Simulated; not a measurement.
MoPt₂ (Immm, No. 71) was calculated with PBE-D4 (PAW).

Run with plane-wave cutoff 500 eV, no spin polarisation, scalar-relativistic PAW data made under PBE.

Computed at the level's own relaxed cell.

Estimate the volume per atom that the calculation returns.


volume per atom: 15.01 Å³/atom

Note: the relaxation could not lower the start's symmetry, so the cell can be a saddle point above a distorted one.

Spin–orbit coupling is not included.

The computed numbers hold no vibrational or temperature effects.
